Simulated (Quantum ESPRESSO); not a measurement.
Output of a Quantum ESPRESSO run (abridged):

```
     Message from routine setup:
     using ibrav=0 with symmetry is DISCOURAGED, use correct ibrav instead
     G-vector sticks info
     --------------------
     sticks:   dense  smooth     PW     G-vecs:    dense   smooth      PW
     Sum        5139    2569    727               240217    84929   12657

     bravais-lattice index     =            0
     lattice parameter (alat)  =      17.4940  a.u.
     unit-cell volume          =    2485.0996 (a.u.)^3
     number of atoms/cell      =           16
     number of atomic types    =            2
     number of electrons       =       232.00
     number of Kohn-Sham states=          139
     kinetic-energy cutoff     =      40.0000  Ry
     charge density cutoff     =     320.0000  Ry
     scf convergence threshold =      1.0E-09
     mixing beta               =       0.7000
     number of iterations used =            8  plain     mixing
     Exchange-correlation= SLA  PW   PSX  PSC
                           (   1   4  10   8   0   0   0)

     crystal axes: (cart. coord. in units of alat)
               a(1) = (   0.936028  -0.351925   0.000000 )
               a(2) = (   0.936028   0.351925   0.000000 )
               a(3) = (   0.000000   0.000000   0.704542 )

     reciprocal axes: (cart. coord. in units 2 pi/alat)
               b(1) = (  0.534172 -1.420758  0.000000 )
               b(2) = (  0.534172  1.420758 -0.000000 )
               b(3) = ( -0.000000  0.000000  1.419361 )

     ./sn_pbesol_v1.4.uspp.F.UPF
     Pseudo is Ultrasoft + core correction, Zval = 14.0
     Using radial grid of  891 points,  6 beta functions with:
     Q(r) pseudized with  8 coefficients,  rinner =    1.350   1.350   1.350
                                                       1.350   1.350

     ./pd_pbesol_v1.4.uspp.F.UPF
     Pseudo is Ultrasoft + core correction, Zval = 16.0
     Using radial grid of  887 points,  6 beta functions with:
   [... lines left out ...]
        14        Pd     tau(  14) = (   1.7119395   0.0000000   0.0000000  )
        15        Pd     tau(  15) = (   0.7759112   0.0000000   0.3522711  )
        16        Pd     tau(  16) = (   1.0961452   0.0000000   0.3522711  )

     number of k points=     8  Gaussian smearing, width (Ry)=  0.0100
                       cart. coord. in units 2pi/alat
        k(    1) = (   0.0000000   0.0000000   0.0000000), wk =   0.0740741
        k(    2) = (   0.0000000   0.0000000   0.4731204), wk =   0.1481481
        k(    3) = (   0.1780573   0.4735859   0.0000000), wk =   0.2962963
        k(    4) = (   0.1780573   0.4735859   0.4731204), wk =   0.5925926
        k(    5) = (   0.3561146   0.0000000   0.0000000), wk =   0.1481481
        k(    6) = (   0.3561146   0.0000000   0.4731204), wk =   0.2962963
        k(    7) = (  -0.0000000  -0.9471717   0.0000000), wk =   0.1481481
        k(    8) = (  -0.0000000  -0.9471717   0.4731204), wk =   0.2962963

     Dense  grid:   240217 G-vectors     FFT dimensions: ( 100, 100,  72)

     Smooth grid:    84929 G-vectors     FFT dimensions: (  72,  72,  50)

     Initial potential from superposition of free atoms

     starting charge     217.9995, renormalised to     232.0000

     negative rho (up, down):  3.187E-01 0.000E+00
     Self-consistent Calculation

     iteration #  1     ecut=    40.00 Ry     beta= 0.70
     Davidson diagonalization with overlap
     ethr =  1.00E-02,  avg # of iterations =  3.4

     negative rho (up, down):  2.814E-01 0.000E+00

     total energy              =   -2625.60497262 Ry
     estimated scf accuracy    <     107.08375854 Ry

     iteration #  2     ecut=    40.00 Ry     beta= 0.70
     Davidson diagonalization with overlap
     ethr =  1.00E-02,  avg # of iterations =  6.1

     negative rho (up, down):  2.899E-01 0.000E+00

     total energy              =   -2661.92789659 Ry
     estimated scf accuracy    <     400.64032713 Ry

     iteration #  3     ecut=    40.00 Ry     beta= 0.70
     Davidson diagonalization with overlap
     ethr =  1.00E-02,  avg # of iterations =  6.1

     negative rho (up, down):  3.053E-01 0.000E+00

     total energy              =   -2700.05386686 Ry
     estimated scf accuracy    <      41.46793287 Ry

   [... 11 blocks of this kind left out ...]

     iteration # 15     ecut=    40.00 Ry     beta= 0.70
     Davidson diagonalization with overlap
     ethr =  4.52E-12,  avg # of iterations =  3.9

     negative rho (up, down):  3.121E-01 0.000E+00

     total energy              =   -2701.86401374 Ry
     estimated scf accuracy    <          2.3E-09 Ry

     iteration # 16     ecut=    40.00 Ry     beta= 0.70
     Davidson diagonalization with overlap
     ethr =  9.74E-13,  avg # of iterations =  2.6

     negative rho (up, down):  3.121E-01 0.000E+00
     End of self-consistent calculation

          k = 0.0000 0.0000 0.0000 ( 10681 PWs)   bands (ev):

   -38.0140 -38.0138 -38.0093 -38.0093 -37.9989 -37.9987 -37.9942 -37.9942
   -37.9341 -37.9340 -37.8849 -37.8849  -8.9184  -8.9084  -8.8740  -8.8465
    -8.8441  -8.8365  -8.8243  -8.8163  -8.8150  -8.8117  -8.7967  -8.7810
   [... 15 lines left out ...]

          k = 0.0000 0.0000 0.4731 ( 10603 PWs)   bands (ev):

   -38.0139 -38.0138 -38.0093 -38.0093 -37.9989 -37.9988 -37.9942 -37.9942
   -37.9341 -37.9340 -37.8849 -37.8849  -8.9225  -8.9176  -8.8676  -8.8520
    -8.8316  -8.8297  -8.8191  -8.8078  -8.8051  -8.8041  -8.8023  -8.7989
   [... 15 lines left out ...]

   [... 6 blocks of this kind left out ...]

     the Fermi energy is    12.7854 ev

!    total energy              =   -2701.86401374 Ry
     estimated scf accuracy    <          2.1E-10 Ry
     smearing contrib. (-TS)   =      -0.00284162 Ry
     internal energy E=F+TS    =   -2701.86117212 Ry

     The total energy is F=E-TS. E is the sum of the following terms:
     one-electron contribution =   -1007.42577871 Ry
     hartree contribution      =     676.73560977 Ry
     xc contribution           =    -635.74703872 Ry
     ewald contribution        =   -1735.42396445 Ry

     convergence has been achieved in  16 iterations

     negative rho (up, down):  3.121E-01 0.000E+00

     Forces acting on atoms (cartesian axes, Ry/au):

     atom    1 type  1   force =     0.00000000   -0.00211180    0.00199675
     atom    2 type  1   force =    -0.00000000    0.00211180   -0.00199675
     atom    3 type  1   force =     0.00000000    0.00211180    0.00199675
     atom    4 type  1   force =     0.00000000   -0.00211180   -0.00199675
     atom    5 type  1   force =    -0.00343130    0.00201494   -0.00372577
     atom    6 type  1   force =     0.00343130   -0.00201494    0.00372577
     atom    7 type  1   force =     0.00343130   -0.00201494   -0.00372577
     atom    8 type  1   force =    -0.00343130    0.00201494    0.00372577
     atom    9 type  1   force =    -0.00343130   -0.00201494    0.00372577
     atom   10 type  1   force =     0.00343130    0.00201494   -0.00372577
     atom   11 type  1   force =     0.00343130    0.00201494    0.00372577
     atom   12 type  1   force =    -0.00343130   -0.00201494   -0.00372577
     atom   13 type  2   force =    -0.00573907    0.00000000    0.00000000
     atom   14 type  2   force =     0.00573907    0.00000000   -0.00000000
     atom   15 type  2   force =     0.00573907    0.00000000    0.00000000
     atom   16 type  2   force =    -0.00573907    0.00000000    0.00000000

     Total force =     0.020081     Total SCF correction =     0.000048

     negative rho (up, down):  3.121E-01 0.000E+00
          total   stress  (Ry/bohr**3)                   (kbar)     P=      -22.77
  -0.00014257   0.00000000   0.00000000          -20.97        0.00        0.00
   0.00000000  -0.00018152   0.00000000            0.00      -26.70        0.00
   0.00000000   0.00000000  -0.00014029            0.00        0.00      -20.64

   JOB DONE.
```

Question: What input produced this log?

Answer: Other spellings and defaults could give the same log, and not every line can be read from it. The input that was run (DFT, PBEsol, plane waves, GBRV 1.5 ultrasoft (PBESOL) pseudopotentials):

```fortran
&CONTROL
  calculation = 'scf',
  prefix = 'pwscf',
  outdir = './tmp/',
  pseudo_dir = './',
  tprnfor = .true.,
  tstress = .true.,
/
&SYSTEM
  ibrav = 0,
  nat = 16,
  ntyp = 2,
  ecutwfc = 40,
  ecutrho = 320,
  occupations = 'smearing',
  smearing = 'gaussian',
  degauss = 0.0099958,
/
&ELECTRONS
  conv_thr = 1.0d-9,
  mixing_beta = 0.7,
/
ATOMIC_SPECIES
Sn   118.7100  sn_pbesol_v1.4.uspp.F.UPF
Pd   106.4200  pd_pbesol_v1.4.uspp.F.UPF
ATOMIC_POSITIONS {crystal}
Sn    0.8393400000    0.1606600000    0.3380600000
Sn    0.1606600000    0.8393400000    0.6619400000
Sn    0.6606600000    0.3393400000    0.8380600000
Sn    0.3393400000    0.6606600000    0.1619400000
Sn    0.8371700000    0.4988700000    0.1705600000
Sn    0.1628300000    0.5011300000    0.8294400000
Sn    0.6628300000    0.0011300000    0.6705600000
Sn    0.3371700000    0.9988700000    0.3294400000
Sn    0.4988700000    0.8371700000    0.8294400000
Sn    0.5011300000    0.1628300000    0.1705600000
Sn    0.0011300000    0.6628300000    0.3294400000
Sn    0.9988700000    0.3371700000    0.6705600000
Pd    0.0855300000    0.0855300000    0.0000000000
Pd    0.9144700000    0.9144700000    0.0000000000
Pd    0.4144700000    0.4144700000    0.5000000000
Pd    0.5855300000    0.5855300000    0.5000000000
K_POINTS {automatic}
3 3 3  0 0 0
CELL_PARAMETERS {bohr}
  16.3748831610    -6.1565765359     0.0000000000
  16.3748831610     6.1565765359     0.0000000000
   0.0000000000     0.0000000000    12.3252662163
```

The starting cell comes from a database of computed structures (which also holds hypothetical and non-ambient phases and stackings), without a prior relaxation at this level. Spin polarisation is off.
